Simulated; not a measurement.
Worked example: self-consistent single point of CuZn (P1, 2 atoms in the cell) in the unnamed code.

Method of the run: PBE, PAW files (plane waves; the unnamed code).

The change in words: atoms moved at random. Reference geometry:
```
CELL_PARAMETERS angstrom
      2.95000     0.00000     0.00000
      0.00000     2.95000     0.00000
      0.00000     0.00000     2.95000
ATOMIC_POSITIONS crystal
  Zn 0.50000 0.50000 0.50000
  Cu 0.00000 0.00000 0.00000
```

Reference input (self-consistent single point, DFT, PBE, plane waves, PAW files): kpoints.mp_grid.grid = 15 15 15; hamiltonian.xc = pbe; hamiltonian.pseudopotentials = {kind: paw} (an earlier, softer set of the program's PAW files); scf.occupations.method = gaussian; scf.occupations.width = 0.272 eV. This run's input differs from it in these lines:

Unnamed-code input:
```diff
@@ -7,4 +7,4 @@
   atoms:
-    - { symbol: Zn, position: [0.50000000, 0.50000000, 0.50000000] }
-    - { symbol: Cu, position: [0.00000000, 0.00000000, 0.00000000] }
+    - { symbol: Zn, position: [0.50079100, 0.51093000, 0.50581500] }
+    - { symbol: Cu, position: [-0.00079100, -0.01093000, -0.00581500] }
 kpoints:
```

Log, with long lists cut:

```
SCF iter   1: F=—  HF=-9946.284402 eV  |F-HF|=—  |Δ(HF+E_count)|=         —  Δρ=2.86e-1  dr2=1.41e1  ethr=3.10e-3  ⟨swp⟩=4.9  Hψ=158456  notcnv=0
all-band conjugate gradients solve this SCF's bands
preconditioner: auto → none
SCF iter   2: F=—  HF=-9945.031097 eV  |F-HF|=—  |Δ(HF+E_count)|=    1.25e0  Δρ=1.53e-1  dr2=4.46e0  ethr=3.10e-3  ⟨swp⟩=2.0  Hψ=63186  notcnv=0  defer=261
   [... lines left out ...]
SCF iter   7: F=—  HF=-9944.390228 eV  |F-HF|=—  |Δ(HF+E_count)|=   1.76e-4  Δρ=8.88e-4  dr2=1.44e-4  ethr=3.85e-6  ⟨swp⟩=1.0  Hψ=33505  notcnv=0  defer=261
SCF iter   8: F=—  HF=-9944.390205 eV  |F-HF|=—  |Δ(HF+E_count)|=   2.36e-5  Δρ=6.64e-5  dr2=8.17e-7  ethr=4.65e-7  ⟨swp⟩=2.0  Hψ=37047  notcnv=0  defer=261
SCF iter   9: F=—  HF=-9944.390202 eV  |F-HF|=—  |Δ(HF+E_count)|=   2.67e-6  Δρ=4.83e-6  dr2=4.16e-9  ethr=3.23e-10  ⟨swp⟩=6.9  Hψ=151150  notcnv=0
SCF iter  10: F=-9944.390202 eV  HF=-9944.390202 eV  |F-HF|=3.18e-10  |Δ(HF+E_count)|=  1.71e-10  Δρ=2.00e-6  dr2=6.73e-10  ethr=1.34e-11  ⟨swp⟩=1.3  Hψ=93544  notcnv=0
SCF 1 converged in 10 iterations: F = -9944.390202 eV  dr2 = 6.73e-10
Free energy (F): -9944.390202 eV
Internal energy: -9944.372365 eV  (E = F + TS)
E sigma→0 (E₀):  -9944.381283 eV
Entropy (-TS):   -0.017837 eV (-8.918 meV/atom)
Fermi energy:    14.210969 eV
--- Forces (eV/Å), atoms counted from 1 ---
  atom   1  Zn    -0.02244898    -0.30456988    -0.16418411
  atom   2  Cu     0.02244935     0.30457488     0.16418680
--- Stress (GPa, compression-positive) ---
        2.062655       0.033891       0.018274
        0.033891       1.832760       0.247844
        0.018274       0.247844       1.997560
  P = ⅓ Tr σ = 1.9643 GPa (19.643 kbar)
  The stress holds the Pulay correction. Without it, at fixed plane waves, as pw.x and ABINIT print it: P = 1.8150 GPa
```

The run converged in 10 iterations. Against the reference run the free energy rises by 6.3 meV/atom, the pressure goes from 1.67 to 1.96 GPa and the largest force goes from 0.000 to 0.347 eV/Å.

The starting cell has typed, rounded lattice constants, without a prior relaxation at this level. For this run, on top of that: atoms moved at random. Spin polarisation is off. The unnamed code's pressure includes its estimate of the finite-basis (Pulay) stress.

Cost on one core of a shared machine: roughly 3 min.
